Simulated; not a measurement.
**What 1 layer does to EuO**

Consider EuO in the rock salt structure (space group Fm-3m, No. 225; a = 5.0469 Å; ferromagnetic). Axes: x, y, z lie along the cube axes.

Perturbation: a free-standing slab of 1 layer (2 atoms, 2 a layer) is cut normal to the z axis, with 15 Å of vacuum and the in-plane cell held at bulk; forces were under the threshold from the start, so the atoms kept their bulk positions.

Calculations: Kohn–Sham DFT with the r2SCAN functional, run with PAW and 500 eV plane waves, scalar-relativistic without spin-orbit coupling. Γ-centred 13×13×1 mesh, Fermi–Dirac width 0.05 eV, for the changed cell.

The layer's space group (with vacuum) comes out as P4/mmm (No. 123) and the shortest interatomic distance stays 2.523 Å. The band gap stays zero and the magnetic state is still ferromagnetic. The largest site moment is nearly the same (6.65 μB against 6.67 μB).

Final structure:

```yaml
crystal:
  lattice:
    - [3.56868, 0.00000, 0.00000]
    - [0.00000, 3.56868, 0.00000]
    - [0.00000, 0.00000, 15.00000]
  atoms:
    - { symbol: O, position: [0.25000, 0.75000, 0.50000] }
    - { symbol: Eu, position: [0.75000, 0.25000, 0.50000] }
```

The magnetic state is the one reached from the starting moments; the real material's order can differ, and small cells can't hold many antiferromagnetic ones. The state of the 4f shell was not checked for lower solutions. Stability against distortions was not tested. No Hubbard U is applied, and correlation can decide whether such a compound is a metal.
